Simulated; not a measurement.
## W: response to strain

The reference is W in the bcc (W type) structure (space group Im-3m, No. 229; a = 3.184 Å; relaxed with 0.1 eV smearing). Axes: x, y, z lie along the cube axes.

Strains are applied to the cell and any free atomic positions relax; under biaxial strain the out-of-plane vector relaxes too.

The values are results of PBE, spin-orbit coupling left out, not measurements.

Candidates:
(a) strain tensor (xx, yy, zz, yz, xz, xy) = (+1.25, −0.20, +0.10, +0.18, +0.64, −0.01) %
(b) biaxial strain +0.14 %, plane normal [110], relaxed out of plane
(c) isotropic strain +3.54 %
(d) strain tensor (xx, yy, zz, yz, xz, xy) = (+1.64, +2.25, +1.71, −0.62, −0.67, −0.33) %

Notes on the quantities. energy relative to the base: free energy F.

### Question
Order them by energy relative to the base, lowest first.

### Answer
(b) biaxial strain +0.14 %, plane normal [110], relaxed out of plane (+0.1 meV/atom), (a) strain tensor (xx, yy, zz, yz, xz, xy) = (+1.25, −0.20, +0.10, +0.18, +0.64, −0.01) % (+4.9 meV/atom), (d) strain tensor (xx, yy, zz, yz, xz, xy) = (+1.64, +2.25, +1.71, −0.62, −0.67, −0.33) % (+47 meV/atom), (c) isotropic strain +3.54 % (+154 meV/atom)

No phonon test of stability was made. All final runs are without spin polarisation.
